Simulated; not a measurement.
Functionals compared on OH on the 1x1 (101) surface of anatase TiO2 (cut with top plane O), one in a 2x1 cell, started at the site 'bridge O-O (span 2.8 Å)', in the program (plane waves, PAW). The structure was relaxed with PBE; the other rows are single points on it, each with its references at the same level. Cutoff 420 eV (500 eV for r2SCAN). The points keep PBE's geometry, so the relaxation of a polaron and the settling of charge on one site are left out.

Model: 38-atom slab, 9.4 Å thick at the start under the adsorbate (thin: gaps and levels are the slab's own), 3x4x1 mesh, Fermi-Dirac 0.01 eV, dipole correction, 14 atoms held, the rest relaxed; no symmetry held; spin-polarised, ending with about 1.0 μB a cell; orders that need a larger cell were not tried, no spin-orbit, no U, no dispersion correction. At the end it is bonded to Ti. In PBE this state lies 0.06 eV over the lowest of the starts that converged ('top O #2'). These notes are the PBE run's. r2SCAN: The program's check for a lower electronic state was not made. Adsorption energies are against H2O(g) − ½ H2(g). A negative adsorption energy means that the adsorbate is more stable on the surface than in its reference.

```csv
functional,adsorption energy (eV),gap of the slab on its k-mesh (eV),highest filled level below the top vacuum level (eV),magnetic moment of the cell (μB),rough cost of the single point
PBE,2.35,0.80,7.14,1.00,–
RPBE,2.46,0.83,7.02,1.00,around 11 core-minutes (rough)
r2SCAN,___,___,___,1.00,about 10 core-minutes (a rough figure)
```

Question: Fill in the missing entries.

Answer: 
- r2SCAN, adsorption energy (eV): 2.17
- r2SCAN, gap of the slab on its k-mesh (eV): 1.37
- r2SCAN, highest filled level below the top vacuum level (eV): 7.30

The program is an electronic-structure code.
